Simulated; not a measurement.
(Sn)16/(HgSe)2 zinc blende (110) superlattice on Sn (the substrate's cell is 0.1 % off cubic on its mesh, so the two in-plane strains differ)

A (110) superlattice of 16 layers of Sn and 2 of HgSe (both in the zinc blende type), in-plane lattice that of Sn; the cell holds Sn32Hg2Se2; the substrate's cell, relaxed on its own mesh, departs from cubic by 0.1 %.

Method: PBE (plane waves to 420 eV, PAW). Scalar-relativistic, without spin–orbit coupling; with elements this heavy it can move edges by tenths of an eV. Its k-point mesh 7×5×1, Fermi–Dirac width 0.01 eV.

```
Property                                                                                              Result
-----------------------------------------------------------------------  -----------------------------------
period                                                                                               41.88 Å
in-plane lattice vector                                                                              4.710 Å
strain of bulk HgSe held on this lattice, in plane and along the normal      +6.41 and +6.26 %, then -4.85 %
PBE gap of the superlattice over the mesh and listed points off it       closed, bands overlapping by 0.2 eV
```

```
CELL_PARAMETERS angstrom
      4.71039     0.00000     0.00000
      0.00000     6.65201     0.00000
      0.00000     0.00000    41.87792
ATOMIC_POSITIONS crystal
  Sn 0.00000 0.00554 0.00018
  Sn 0.50000 0.25485 0.99921
  Sn 0.50000 0.49130 0.05661
  Sn 0.00000 0.74185 0.05568
  Sn 0.00000 0.99423 0.11185
  Sn 0.50000 0.24381 0.11294
  Sn 0.50000 0.49379 0.16897
  Sn 0.00000 0.74330 0.16815
  Sn 0.00000 0.99296 0.22445
  Sn 0.50000 0.24237 0.22493
  Sn 0.50000 0.49277 0.28101
  Sn 0.00000 0.74203 0.28062
  Sn 0.00000 0.99234 0.33681
  Sn 0.50000 0.24149 0.33704
  Sn 0.50000 0.49223 0.39315
  Sn 0.00000 0.74133 0.39292
  Sn 0.00000 0.99223 0.44903
  Sn 0.50000 0.24133 0.44926
  Sn 0.50000 0.49234 0.50537
  Sn 0.00000 0.74149 0.50514
  Sn 0.00000 0.99277 0.56117
  Sn 0.50000 0.24203 0.56157
  Sn 0.50000 0.49296 0.61773
  Sn 0.00000 0.74237 0.61725
  Sn 0.00000 0.99379 0.67322
  Sn 0.50000 0.24330 0.67404
  Sn 0.50000 0.49423 0.73033
  Sn 0.00000 0.74381 0.72924
  Sn 0.00000 0.99130 0.78558
  Sn 0.50000 0.24185 0.78650
  Sn 0.50000 0.50554 0.84200
  Sn 0.00000 0.75485 0.84298
  Hg 0.00000 0.04926 0.88969
  Se 0.50000 0.29456 0.89552
  Hg 0.50000 0.54926 0.95250
  Se 0.00000 0.79456 0.94667
```
